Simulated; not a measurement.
Adsorption energy and surface dipole of Br on the 1x1 (10-10) surface of wurtzite ZnO (cut with top plane O + Zn), one in a 2x1 cell, started at the site 'over O at depth 0.9 Å', worked from the runs' numbers; total energies count from the potentials' own zero.

Host crystal: wurtzite ZnO, with a band gap (PBE, scalar-relativistic without spin-orbit coupling).

Calculation: PBE (plane waves to 420 eV, PAW).

Slab: 33 atoms, 9.4 Å thick at the start under the adsorbate (thin: gaps and levels are the slab's own); k 3x4x1, smearing 0.01 eV, dipole-corrected; 16 atoms held, the rest relaxed; held to the start's symmetry, so lower structures may exist; spin-polarised, ending with about 0.7 μB a cell, a value that depends on the mesh; orders that need a larger cell were not tried, no spin-orbit, no U, no dispersion correction. The slab shows no gap over 0.04 eV on its mesh. At the end it is bonded to 2 Zn. In PBE it is, or lies within 0.03 eV of, the lowest of the starts that converged.

```json
[
 {"quantity": "slab with the adsorbate", "value": "-64969.103 eV"},
 {"quantity": "clean slab, same cell and mesh", "value": "-62185.886 eV"},
 {"quantity": "reference, ½ Br2(g)", "value": "-2783.051 eV"},
 {"quantity": "area of the cell", "value": "34.72 Å²"},
 {"quantity": "change of the step from the bottom to the top vacuum level", "value": "1.097 eV"}
]
```

### Question
What is the adsorption energy against this reference?

### Answer
E(slab + adsorbate) − E(slab) − E(reference) = -0.17 eV, so in this state the adsorbate is more stable than in the reference, at a coverage of 2.88 a nm².

### Question
What dipole does adsorption add to the slab along the outward normal (Helmholtz relation, ε₀ = 0.005526 e/(V·Å))?

### Answer
p = −ε₀·A·ΔV = -0.211 e·Å = -1.01 D; its negative end points to the vacuum, which raises the vacuum level.
